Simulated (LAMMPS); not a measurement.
Molecular dynamics of HgS (zinc blende), 4096 atoms, at 660 K and 2 GPa, heated as the crystal.

Model: classical MD, pair style sw, file CdTeZnSeHgS0.sw (LAMMPS).

```
frequency (THz)  vibrational (phonon) density of states (1/THz), total  vibrational (phonon) density of states (1/THz), Hg  vibrational (phonon) density of states (1/THz), S
---------------  -----------------------------------------------------  --------------------------------------------------  -------------------------------------------------
0.07350                                                         0.0021                                              0.0018                                             0.0003
0.3680                                                          0.0118                                              0.0100                                             0.0017
0.6625                                                          0.0326                                              0.0279                                             0.0047
0.9570                                                          0.0746                                              0.0643                                             0.0103
1.252                                                           0.1567                                              0.1352                                             0.0215
1.546                                                           0.2478                                              0.2144                                             0.0334
1.841                                                           0.2698                                              0.2353                                             0.0346
2.135                                                           0.2133                                              0.1878                                             0.0255
2.429                                                           0.1145                                              0.1016                                             0.0129
2.724                                                           0.0497                                              0.0450                                             0.0047
3.018                                                           0.0540                                              0.0503                                             0.0037
3.312                                                           0.1115                                              0.1069                                             0.0046
3.607                                                           0.1732                                              0.1691                                             0.0040
3.901                                                           0.0996                                              0.0980                                             0.0015
4.196                                                           0.0114                                              0.0112                                             0.0003
4.490                                                           0.0007                                              0.0005                                             0.0002
4.784                                                           0.0005                                              0.0003                                             0.0002
5.079                                                           0.0007                                              0.0004                                             0.0003
5.373                                                           0.0008                                              0.0003                                             0.0005
5.668                                                           0.0011                                              0.0003                                             0.0008
5.963                                                           0.0015                                              0.0003                                             0.0012
6.257                                                           0.0021                                              0.0003                                             0.0018
6.551                                                           0.0022                                              0.0003                                             0.0019
6.845                                                           0.0018                                              0.0003                                             0.0015
7.141                                                           0.0018                                              0.0003                                             0.0014
7.434                                                           0.0023                                              0.0005                                             0.0019
7.729                                                           0.0034                                              0.0006                                             0.0028
8.024                                                           0.0049                                              0.0008                                             0.0041
8.318                                                           0.0066                                              0.0009                                             0.0057
8.613                                                           0.0103                                              0.0009                                             0.0094
8.907                                                           0.0510                                              0.0018                                             0.0493
9.201                                                           0.1727                                              0.0058                                             0.1669
9.495                                                           0.3041                                              0.0188                                             0.2853
9.791                                                           0.4758                                              0.0439                                             0.4319
10.08                                                           0.4649                                              0.0471                                             0.4178
10.38                                                           0.1817                                              0.0189                                             0.1627
10.67                                                           0.0281                                              0.0028                                             0.0253
10.97                                                           0.0100                                              0.0009                                             0.0091
11.26                                                           0.0068                                              0.0006                                             0.0062
11.56                                                           0.0053                                              0.0004                                             0.0048
11.85                                                           0.0038                                              0.0003                                             0.0035
12.15                                                           0.0028                                              0.0002                                             0.0026
12.44                                                           0.0025                                              0.0002                                             0.0023
12.73                                                           0.0028                                              0.0003                                             0.0025
13.03                                                           0.0033                                              0.0003                                             0.0030
13.32                                                           0.0035                                              0.0003                                             0.0032
13.62                                                           0.0031                                              0.0003                                             0.0028
13.91                                                           0.0017                                              0.0002                                             0.0015
14.21                                                           0.0006                                              0.0001                                             0.0005
14.50                                                           0.0003                                              0.0000                                             0.0003
```

Read from the full data:
- state found: crystal; no diffusion seen in 30 ps
- mean frequency of the vibrational (phonon) density of states: 6.2 THz

Caution: in nature this polymorph isn't the stable one over the whole range of temperature at this pressure, and short runs keep a crystal in its starting form. Caution: a run this short can hold a crystal over, or a liquid under, the potential's own melting point, which these runs don't give.
